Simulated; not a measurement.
A calculation on SnSe (Fm-3m, No. 225, 2 atoms in the cell; start COD 9008725; the formula has other measured phases) returned lattice constant a 6.061 Å, cohesive energy 3.33 eV/atom.

Task: Which level of theory produced these numbers?
(A) PBE
(B) PBEsol
(C) r²SCAN+rVV10
(D) r²SCAN

Result: A, PBE

The others give: PBEsol 5.949 Å, 3.72 eV/atom; r²SCAN+rVV10 5.986 Å, 3.52 eV/atom; r²SCAN 6.019 Å, 3.30 eV/atom.

Unless a cell is named, each level is at its own relaxed cell (PBE 27.83, PBEsol 26.32, r²SCAN 27.25, r²SCAN+rVV10 26.81 Å³/atom).

Caveats: the relaxation could not lower the start's symmetry, so the cell can be a saddle point above a distorted one (PBEsol, r²SCAN+rVV10, r²SCAN, PBE). The program's density-functional and Hartree–Fock values are scalar-relativistic unless marked +SOC, with PAW data made under PBE.
